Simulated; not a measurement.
# PtSe2, response to strain

Consider PtSe2 in the CdI2 type structure (space group P-3m1, No. 164; a = 3.772 Å, c = 4.821 Å; layered; relaxed with 0.1 eV smearing). Axes: x lies along a and z along c of the hexagonal cell.

Strains are applied to the cell and any free atomic positions relax; under biaxial strain the out-of-plane vector relaxes too.

The values are results of PBE-D3(BJ) (PAW; 420 eV plane waves; scalar-relativistic without spin-orbit coupling), not measurements.

Candidates:
(a) biaxial strain −3.00 %, plane normal [001], relaxed out of plane
(b) biaxial strain +0.50 %, plane normal [001], relaxed out of plane
(c) biaxial strain −2.00 %, plane normal [001], relaxed out of plane
(d) biaxial strain +1.50 %, plane normal [001], relaxed out of plane

Notes on the quantities. in-plane stress: mean in-plane stress (compression positive).

Problem. Estimate the in-plane stress of each in GPa, and list them from highest to lowest.

Solution. (a) biaxial strain −3.00 %, plane normal [001], relaxed out of plane (+5.9 GPa), (c) biaxial strain −2.00 %, plane normal [001], relaxed out of plane (+3.9 GPa), (b) biaxial strain +0.50 %, plane normal [001], relaxed out of plane (-1.0 GPa), (d) biaxial strain +1.50 %, plane normal [001], relaxed out of plane (-2.8 GPa)

No phonon test of stability was made. The final runs are not spin-polarised.
